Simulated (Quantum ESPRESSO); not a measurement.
## Quantum ESPRESSO run on a (110) slab of ZnO (cut from a parent of space group no. 186; 16 atoms in the cell): self-consistent single point

Level of theory: PBE, GBRV 1.5 ultrasoft (PBE) pseudopotentials (plane waves; Quantum ESPRESSO).

The input file:

```fortran
&CONTROL
   calculation = 'scf'
   prefix = 'run'
   outdir = './out'
   pseudo_dir = './'
   verbosity = 'high'
   tprnfor = .true.
   tefield = .true.
   dipfield = .true.
/
&SYSTEM
   ibrav = 0
   nat = 16
   ntyp = 2
   ecutwfc = 50
   ecutrho = 250
   occupations = 'smearing'
   smearing = 'gauss'
   degauss = 0.019992
   edir = 3
   emaxpos = 0.970
   eopreg = 0.05
   eamp = 0.0
/
&ELECTRONS
   conv_thr = 1.0d-9
   mixing_beta = 0.2
   mixing_mode = 'local-TF'
/
ATOMIC_SPECIES
Zn    65.3800  zn_pbe_v1.uspp.F.UPF
O     15.9990  o_pbe_v1.2.uspp.F.UPF
CELL_PARAMETERS {angstrom}
   5.27428100     0.00000000     0.00000000
   0.00000000     5.66332700     0.00000000
   0.00000000     0.00000000    16.85600000
ATOMIC_POSITIONS {crystal}
Zn    0.49941000    0.91666700    0.35595600
Zn    0.99941000    0.58333300    0.35595600
Zn    0.49941000    0.41666700    0.45198700
Zn    0.99941000    0.08333300    0.45198700
Zn    0.49941000    0.91666700    0.54801900
Zn    0.99941000    0.58333300    0.54801900
Zn    0.49941000    0.41666700    0.64404400
Zn    0.99941000    0.08333300    0.64404400
O     0.12028000    0.91666700    0.35595600
O     0.62028000    0.58333300    0.35595600
O     0.12028000    0.41666700    0.45198700
O     0.62028000    0.08333300    0.45198700
O     0.12028000    0.91666700    0.54801900
O     0.62028000    0.58333300    0.54801900
O     0.12028000    0.41666700    0.64404400
O     0.62028000    0.08333300    0.64404400
K_POINTS {automatic}
3 3 1  0 0 0
```

The program printed (abridged):

```
     Presently no symmetry can be used with electric field
     G-vector sticks info
     --------------------
     sticks:   dense  smooth     PW     G-vecs:    dense   smooth      PW
     Sum        2115    1689    463               226763   162267   22897

     bravais-lattice index     =            0
     lattice parameter (alat)  =       9.9669  a.u.
     unit-cell volume          =    3397.7078 (a.u.)^3
     number of atoms/cell      =           16
     number of atomic types    =            2
     number of electrons       =       208.00
     number of Kohn-Sham states=          125
     kinetic-energy cutoff     =      50.0000  Ry
     charge density cutoff     =     250.0000  Ry
     scf convergence threshold =      1.0E-09
     mixing beta               =       0.2000
     number of iterations used =            8  local-TF  mixing
     Exchange-correlation= SLA  PW   PBE  PBE
                           (   1   4   3   4   0   0   0)

     crystal axes: (cart. coord. in units of alat)
               a(1) = (   1.000000   0.000000   0.000000 )
               a(2) = (   0.000000   1.073763   0.000000 )
               a(3) = (   0.000000   0.000000   3.195886 )

     reciprocal axes: (cart. coord. in units 2 pi/alat)
               b(1) = (  1.000000  0.000000  0.000000 )
               b(2) = (  0.000000  0.931304  0.000000 )
               b(3) = (  0.000000  0.000000  0.312902 )

     ./zn_pbe_v1.uspp.F.UPF
     Pseudo is Ultrasoft, Zval = 20.0
     Using radial grid of  943 points,  6 beta functions with:
     Q(r) pseudized with  8 coefficients,  rinner =    1.100   1.100   1.100
                                                       1.100   1.100

     ./o_pbe_v1.2.uspp.F.UPF
     Pseudo is Ultrasoft + core correction, Zval =  6.0
     Using radial grid of  737 points,  5 beta functions with:
     Q(r) pseudized with  8 coefficients,  rinner =    0.900   0.900   0.900
   [... lines left out ...]

     number of k points=     5  Gaussian smearing, width (Ry)=  0.0200
                       cart. coord. in units 2pi/alat
        k(    1) = (   0.0000000   0.0000000   0.0000000), wk =   0.2222222
        k(    2) = (   0.0000000   0.3104348   0.0000000), wk =   0.4444444
        k(    3) = (   0.3333333   0.0000000   0.0000000), wk =   0.4444444
        k(    4) = (   0.3333333   0.3104348   0.0000000), wk =   0.4444444
        k(    5) = (   0.3333333  -0.3104348   0.0000000), wk =   0.4444444

     Dense  grid:   226763 G-vectors     FFT dimensions: (  54,  54, 162)

     Smooth grid:   162267 G-vectors     FFT dimensions: (  45,  50, 144)

     Initial potential from superposition of free atoms

     starting charge     207.9989, renormalised to     208.0000

     negative rho (up, down):  1.145E-03 0.000E+00

     Adding external electric field

     Computed dipole along edir(3) :
        Elec. dipole          0.1226 Ry au,          0.3115 Debye
        Ion. dipole           0.1226 Ry au,          0.3115 Debye
        Dipole                0.0000 Ry au,          0.0000 Debye
        Dipole field          0.0000 Ry au,

        Potential amp.       -0.0000 Ry
        Total length         30.2606 bohr
     Self-consistent Calculation

     iteration #  1     ecut=    50.00 Ry     beta= 0.20
     Davidson diagonalization with overlap

---- Real-time Memory Report at c_bands before calling an iterative solver
           773 MiB given to the printing process from OS
           427 MiB allocation reported by mallinfo(arena+hblkhd)
------------------
     ethr =  1.00E-02,  avg # of iterations =  6.0

     negative rho (up, down):  5.118E-05 0.000E+00

     Adding external electric field

     Computed dipole along edir(3) :
        Elec. dipole          0.1226 Ry au,          0.3115 Debye
        Ion. dipole           0.1226 Ry au,          0.3115 Debye
        Dipole                0.0019 Ry au,          0.0049 Debye
        Dipole field          0.0000 Ry au,

        Potential amp.       -0.0004 Ry
        Total length         30.2606 bohr

     total energy              =   -3951.55553388 Ry
     estimated scf accuracy    <       4.39496406 Ry

     iteration #  2     ecut=    50.00 Ry     beta= 0.20
     Davidson diagonalization with overlap

   [... lines left out ...]
        Dipole field          0.0000 Ry au,

        Potential amp.       -0.0000 Ry
        Total length         30.2606 bohr

     total energy              =   -3951.01409824 Ry
     estimated scf accuracy    <          1.2E-09 Ry

     iteration # 25     ecut=    50.00 Ry     beta= 0.20
     Davidson diagonalization with overlap

---- Real-time Memory Report at c_bands before calling an iterative solver
          1170 MiB given to the printing process from OS
           523 MiB allocation reported by mallinfo(arena+hblkhd)
------------------
     ethr =  5.96E-13,  avg # of iterations =  2.0

     negative rho (up, down):  1.292E-03 0.000E+00

     Adding external electric field

     Computed dipole along edir(3) :
        Elec. dipole          0.1226 Ry au,          0.3115 Debye
        Ion. dipole           0.1226 Ry au,          0.3115 Debye
        Dipole                0.0001 Ry au,          0.0003 Debye
        Dipole field          0.0000 Ry au,

        Potential amp.       -0.0000 Ry
        Total length         30.2606 bohr
     End of self-consistent calculation

          k = 0.0000 0.0000 0.0000 ( 20305 PWs)   bands (ev):

  -124.0178-124.0178-124.0178-124.0177-123.3629-123.3628-123.3628-123.3627
   -78.3191 -78.3191 -78.3190 -78.3190 -78.1469 -78.1468 -78.1467 -78.1466
   -78.1366 -78.1365 -78.1359 -78.1358 -77.5655 -77.5649 -77.5649 -77.5640
   -77.5598 -77.5597 -77.5594 -77.5591 -77.5501 -77.5500 -77.5499 -77.5498
   -17.7479 -17.2789 -17.2474 -17.2290 -16.3896 -16.3549 -16.1620 -16.1601
    -5.8055  -5.7985  -5.6953  -5.6572  -5.6552  -5.6443  -5.6030  -5.5348
    -5.5248  -5.4851  -5.4751  -5.4629  -5.3692  -5.3534  -5.3222  -5.2702
    -5.0794  -5.0537  -5.0509  -4.9963  -4.9871  -4.9678  -4.9147  -4.9027
    -4.8836  -4.8325  -4.7992  -4.7850  -4.7329  -4.5293  -4.5288  -4.5210
    -4.5174  -4.4751  -4.4215  -4.4142  -4.4117  -4.3342  -4.3082  -4.1619
    -4.0593  -3.7813  -3.7488  -3.4003  -3.3627  -3.2407  -3.0912  -3.0500
    -2.4628  -2.2533  -2.0220  -1.7212  -1.6926  -1.4710  -1.4080  -1.3118
    -0.9143  -0.9063  -0.7959  -0.7085  -0.4248  -0.3488  -0.1807  -0.1641
     0.8693   2.1512   3.7034   3.7474   4.0518   5.0633   5.4650   6.6442
     6.9158   7.0148   7.2582   7.4772   7.7294   7.7909   8.1434   8.1675
     8.1845   8.2330   8.8482   9.0524   9.0796

     occupation numbers
     1.0000   1.0000   1.0000   1.0000   1.0000   1.0000   1.0000   1.0000
     1.0000   1.0000   1.0000   1.0000   1.0000   1.0000   1.0000   1.0000
     1.0000   1.0000   1.0000   1.0000   1.0000   1.0000   1.0000   1.0000
     1.0000   1.0000   1.0000   1.0000   1.0000   1.0000   1.0000   1.0000
     1.0000   1.0000   1.0000   1.0000   1.0000   1.0000   1.0000   1.0000
     1.0000   1.0000   1.0000   1.0000   1.0000   1.0000   1.0000   1.0000
     1.0000   1.0000   1.0000   1.0000   1.0000   1.0000   1.0000   1.0000
     1.0000   1.0000   1.0000   1.0000   1.0000   1.0000   1.0000   1.0000
     1.0000   1.0000   1.0000   1.0000   1.0000   1.0000   1.0000   1.0000
     1.0000   1.0000   1.0000   1.0000   1.0000   1.0000   1.0000   1.0000
     1.0000   1.0000   1.0000   1.0000   1.0000   1.0000   1.0000   1.0000
   [... lines left out ...]
     the Fermi energy is     0.3841 ev
!    total energy              =   -3951.01409824 Ry
   [... lines left out ...]

     negative rho (up, down):  1.292E-03 0.000E+00

     Forces acting on atoms (cartesian axes, Ry/au):

     atom    1 type  1   force =    -0.03018475   -0.04332447    0.03148209
     atom    2 type  1   force =    -0.03018467    0.04332408    0.03148149
     atom    3 type  1   force =     0.00263146    0.00413987   -0.01769945
     atom    4 type  1   force =     0.00263106   -0.00413913   -0.01770069
     atom    5 type  1   force =     0.00262152    0.00412067    0.01769345
     atom    6 type  1   force =     0.00262162   -0.00412139    0.01769310
     atom    7 type  1   force =    -0.03016593   -0.04329733   -0.03143129
     atom    8 type  1   force =    -0.03016663    0.04329806   -0.03143221
     atom    9 type  2   force =     0.02472109   -0.01755147   -0.01506930
     atom   10 type  2   force =     0.02472111    0.01755147   -0.01506928
     atom   11 type  2   force =     0.00282271   -0.00745943   -0.02202783
     atom   12 type  2   force =     0.00282272    0.00745938   -0.02202776
     atom   13 type  2   force =     0.00282737   -0.00746904    0.02198496
     atom   14 type  2   force =     0.00282738    0.00746899    0.02198485
     atom   15 type  2   force =     0.02472705   -0.01756229    0.01506882
     atom   16 type  2   force =     0.02472688    0.01756203    0.01506904

     Total force =     0.152416     Total SCF correction =     0.000297

   JOB DONE.
```

The run converged in 25 iterations.

The starting cell comes from a database of computed structures (which also holds hypothetical and non-ambient phases and stackings), without a prior relaxation at this level. The slab is cut from that crystal, and its faces are unrelaxed. Its lattice was rescaled in the plane by a random factor within 2.5 % of one. Spin polarisation is off, though cut faces can carry moments; a gap of a slab can lie between surface states. Forces in this geometry exceed 1 eV/Å.

Cost on one core of a shared machine: roughly 30 min.
